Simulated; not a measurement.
SiH3 on the 1x1 (101) surface of tetragonal HfO2 (a metastable polymorph) (cut with top plane O), one in a 2x1 cell, started at the site 'top Hf'

Host crystal: tetragonal HfO2, with a band gap (PBE, scalar-relativistic without spin-orbit coupling).

Method: PBE (plane waves to 420 eV, PAW).

Model: 40-atom slab, 7.6 Å thick at the start under the adsorbate (thin: gaps and levels are the slab's own), 3x3x1 mesh, Fermi-Dirac 0.01 eV, dipole correction, 16 atoms held, the rest relaxed; no symmetry held; spin-polarised, ending with about 1.0 μB a cell; orders that need a larger cell were not tried, no spin-orbit, no U, no dispersion correction. At the end it is bonded to Hf + O. In PBE it is, or lies within 0.03 eV of, the lowest of the starts that converged.

```
Property                                                                                                                                                                 Result
--------------------------------------------------------------------------------------------------------------  ---------------------------------------------------------------
energy of the end state, in which the adsorbate broke or entered a bond of the host, against SiH4(g) − ½ H2(g)                                                          0.58 eV
change of the step from the bottom to the top vacuum level, against the clean slab                                                                                      0.18 eV
energy released by relaxation                                                                                                                                           1.02 eV
height of the binding atom over the mean of the host atoms within 0.3 Å of the top one                                                                                  1.032 Å
magnetic moment of the cell                                                                                                                                             1.00 μB
largest move of a host atom                                                                                                                                              0.75 Å
note                                                                                                            in the relaxation the adsorbate left its starting site by 2.4 Å
```

A negative adsorption energy means that the adsorbate is more stable on the surface than in its reference.
